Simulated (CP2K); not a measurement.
A self-consistent single point of PNO (P1, 6 atoms in the cell) with CP2K.

Computed with LDA (Pade form), GPW, DZVP-MOLOPT-SR-GTH basis, GTH-PADE potentials (GTH_POTENTIALS) in CP2K.

The change in words: atoms moved at random. Reference geometry:
```yaml
crystal:
  lattice:
    - [4.78704, 0.00000, 0.00000]
    - [0.33733, 4.77514, 0.00000]
    - [-2.40342, -2.55795, 3.25518]
  atoms:
    - { symbol: P, position: [0.61083, 0.86083, 0.75000] }
    - { symbol: P, position: [0.88917, 0.63917, 0.25000] }
    - { symbol: N, position: [0.75000, 0.89204, 0.14204] }
    - { symbol: N, position: [0.25000, 0.60796, 0.35796] }
    - { symbol: O, position: [0.87288, 0.75000, 0.62288] }
    - { symbol: O, position: [0.62712, 0.25000, 0.87712] }
```

Reference input (self-consistent single point, DFT LDA (Pade form), GPW, DZVP-MOLOPT-SR-GTH basis, GTH-PADE potentials (GTH_POTENTIALS)): CUTOFF = 450 Ry; REL_CUTOFF = 50 Ry; KPOINTS/SCHEME = MONKHORST-PACK 5 5 5; XC_FUNCTIONAL = PADE; P/BASIS_SET = DZVP-MOLOPT-SR-GTH-q5; P/POTENTIAL = GTH-PADE-q5; N/BASIS_SET = DZVP-MOLOPT-SR-GTH-q5; N/POTENTIAL = GTH-PADE-q5; O/BASIS_SET = DZVP-MOLOPT-SR-GTH-q6; O/POTENTIAL = GTH-PADE-q6; METHOD = GPW; EPS_DEFAULT = 1e-10. This run's input differs from it in these lines:

```diff
@@ -63,8 +63,8 @@
     &COORD
-      P        1.41189059     2.19212288     2.44138875
-      P        3.87125241     2.41263962     0.81379625
-      N        3.54981514     3.89628570     0.46236648
-      N        0.54151786     1.98745130     1.16522602
-      O        2.93447073     1.98806048     2.02758963
-      O        0.97829427    -1.04984298     2.85518787
+      P        1.43546867     2.18641346     2.46088080
+      P        3.87052661     2.38843656     0.78793706
+      N        3.49447215     3.89266917     0.40665724
+      N        0.55893131     2.06321075     1.17810028
+      O        2.92271341     1.91610996     2.07778784
+      O        1.00513126    -1.02012033     2.85418853
     &END COORD
```

Log, with long lists cut:

```
 SCF WAVEFUNCTION OPTIMIZATION

  Step     Update method      Time    Convergence         Total energy    Change
     1 NoMix/Diag. 0.40E+00      -     1.16517043       -65.9292316200 -6.59E+01
     2 Broy./Diag. 0.40E+00      -     0.35685339       -61.8734679503  4.06E+00
     3 Broy./Diag. 0.40E+00      -     0.03889279       -65.3939587900 -3.52E+00
     4 Broy./Diag. 0.40E+00      -     0.01690905       -65.3448170293  4.91E-02
     5 Broy./Diag. 0.40E+00      -     0.00140459       -65.2878832707  5.69E-02
     6 Broy./Diag. 0.40E+00      -     0.00062220       -65.2906345592 -2.75E-03
     7 Broy./Diag. 0.40E+00      -     0.00023908       -65.2916958151 -1.06E-03
     8 Broy./Diag. 0.40E+00      -     0.00006895       -65.2916853301  1.05E-05
     9 Broy./Diag. 0.40E+00      -     0.00000745       -65.2920730911 -3.88E-04
    10 Broy./Diag. 0.40E+00      -     0.00000530       -65.2920349207  3.82E-05
    11 Broy./Diag. 0.40E+00      -     0.00000059       -65.2920120874  2.28E-05
  *** SCF run converged in    11 steps ***

  Overlap energy of the core charge distribution:               0.00000066639656
  Self energy of the core charge distribution:               -163.60068353943089
  Core Hamiltonian energy:                                     46.21246335125439
  Hartree energy:                                              67.77449298092199
  Exchange-correlation energy:                                -15.67828554650336

  Total energy:                                               -65.29201208736133

 ENERGY| Total FORCE_EVAL ( QS ) energy [hartree]            -65.292015387908194

 FORCES| Atomic forces [hartree/bohr]
 FORCES|   Atom     x               y               z               |f|
 FORCES|      1 -1.56522003E-02  1.22948501E-02 -2.74822829E-02   3.39327362E-02
   [... lines left out ...]

 STRESS| Analytical stress tensor [bar]
 STRESS|                        x                   y                   z
 STRESS|      x        5.37858230962E+02   2.23962957420E+04   9.58063541100E+03
 STRESS|      y        2.23962957420E+04  -4.21484108865E+03   3.10260371974E+04
 STRESS|      z        9.58063541100E+03   3.10260371974E+04   5.12286139829E+04
 STRESS| 1/3 Trace                                             1.58505437084E+04
```

The run converged in 11 iterations. Against the reference run the free energy rises by 38.5 meV/atom, the pressure goes from 0.64 to 1.59 GPa, the largest force goes from 0.313 to 3.200 eV/Å and the gap on the mesh goes from 5.206 to 4.904 eV.

The starting cell comes from a database of computed structures (which also holds hypothetical and non-ambient phases and stackings), without a prior relaxation at this level. For this run, on top of that: atoms moved at random. Values carry the incompleteness of an atom-centred basis. Forces in this geometry exceed 1 eV/Å.

Cost on one core of a shared machine: roughly 30 s.
